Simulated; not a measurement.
**A computed series for LiF: response to strain**

Base system: LiF in the rock salt structure (space group Fm-3m, No. 225; a = 4.068 Å). Axes: x, y, z lie along the cube axes.

Strains are applied to the cell and any free atomic positions relax; under biaxial strain the out-of-plane vector relaxes too.

All numbers come from PBE (PAW; 420 eV plane waves; spin-orbit coupling left out).

Notes on the quantities. energy relative to the base: free energy F.

| biaxial strain, plane normal [111], relaxed out of plane (%) | energy relative to the base (meV/atom) |
|---|---|
| 0 | 0.0 |
| 0.42 | 0.1 |
| 0.83 | 0.6 |
| 1.25 | 1.3 |
| 1.67 | ? |
| 2.08 | 3.6 |
| 2.5 | 5.1 |

Fit ΔE = Aε² + Bε³ (ε in %) to the rows shown and predict the withheld row.

Least squares on the printed values gives A = 0.871 and B = -0.021 meV/atom (largest residual 0.1 meV/atom); this predicts 2.3 meV/atom, and the run gives 2.3 meV/atom, in agreement.

Stability against distortions was not tested.
